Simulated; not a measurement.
Start from MgS in the rock salt structure (space group Fm-3m, No. 225; a = 5.182 Å).

Now apply this change: every S is replaced by C, then cell and atoms are relaxed.

Levels (PAW): PBEsol (420 eV, no SOC); r2SCAN (500 eV, no spin-orbit coupling).

The geometry is relaxed with PBEsol.

- PBEsol pressure: 0.0 GPa

With r2SCAN at the same geometry, the pressure goes from zero to 0.9 GPa.

Single points use the geometry relaxed with PBEsol. Their cutoffs differ, which shifts pressures a little. Stability against distortions was not tested. As relaxed here, MgC is a hypothetical phase, not in the database extracts checked. All final runs are without spin polarisation.
